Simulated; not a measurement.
Here is the system, wurtzite MgTe relaxed at a pressure of -1 GPa (slightly stretched):

```xyz
4
Lattice="4.6574 0.0000 0.0000 -2.3287 4.0334 0.0000 0.0000 0.0000 7.5810" Properties=species:S:1:pos:R:3 pbc="T T T"
Mg     2.3287     1.3445     0.0061
Mg     0.0000     2.6889     3.7966
Te     2.3287     1.3445     4.7335
Te     0.0000     2.6889     0.9430
```

No spin polarisation.

All numbers come from plane-wave PAW DFT at the PBE level (unnamed code 420 eV), spin-orbit coupling left out. Settings: 8×8×5 k-points, 0.05 eV Fermi–Dirac smearing.

Question: What is the computed valence-band top at Γ (three highest levels, from the VBM)?

Answer: 0.00, -0.01, -0.01 eV.

Question: Predict the width of the top valence band.

Answer: 1.25 eV.

With Te present, leaving out spin-orbit coupling can shift gaps and masses markedly, and it hides the much larger splitting that the coupling gives the valence-band top at Γ. Relaxations keep the symmetry of their start, so a distortion to a lower symmetry or another phase is not found.
